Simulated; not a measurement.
# Cu2SiSe3, response to strain

Take Cu2SiSe3 (space group Cc, No. 9; a cell from a computed database, its experimental status unchecked) as the base.

```
Cu2SiSe3
1.0
    3.37217    -5.91634     0.00000
    3.37217     5.91634     0.00000
   -2.15729     0.00000     6.41641
Si Cu Se
2 4 6
Direct
  0.11405   0.94434   0.52382
  0.94434   0.11405   0.02382
  0.76811   0.25839   0.50255
  0.25839   0.76811   0.00255
  0.41489   0.58720   0.50014
  0.58720   0.41489   0.00014
  0.30184   0.47226   0.12355
  0.47226   0.30184   0.62355
  0.13406   0.64903   0.62760
  0.64903   0.13406   0.12760
  0.96904   0.81097   0.14383
  0.81097   0.96904   0.64383
```

Cartesian axes are those of the cell as printed.

Strains are applied to the cell and any free atomic positions relax; under biaxial strain the out-of-plane vector relaxes too.

Levels (PAW): PBE (420 eV, no spin-orbit coupling); PBEsol (420 eV, spin-orbit coupling left out).

The base cell above is that of PBE; each level relaxes its own structures.

Notes on the quantities. pressure: mean of the normal stresses, compression positive.

| case | pressure, PBE | pressure, PBEsol |
|---|---|---|
| biaxial strain −0.73 %, plane normal [001], relaxed out of plane | 0.64 GPa | ? |
| isotropic strain −0.87 % | 1.76 GPa | ? |
| strain tensor (xx, yy, zz, yz, xz, xy) = (−1.41, +0.86, +2.16, +0.41, +1.37, +0.10) % | -0.93 GPa | -1.12 GPa |

Q: What belongs in the blanks?

A: 
- biaxial strain −0.73 %, plane normal [001], relaxed out of plane, pressure, PBEsol: 0.72 GPa
- isotropic strain −0.87 %, pressure, PBEsol: 2.10 GPa

The two levels differ by at most about 0.34 GPa. They put the cases in the same order.

Stability against distortions was not tested. The final runs are not spin-polarised.
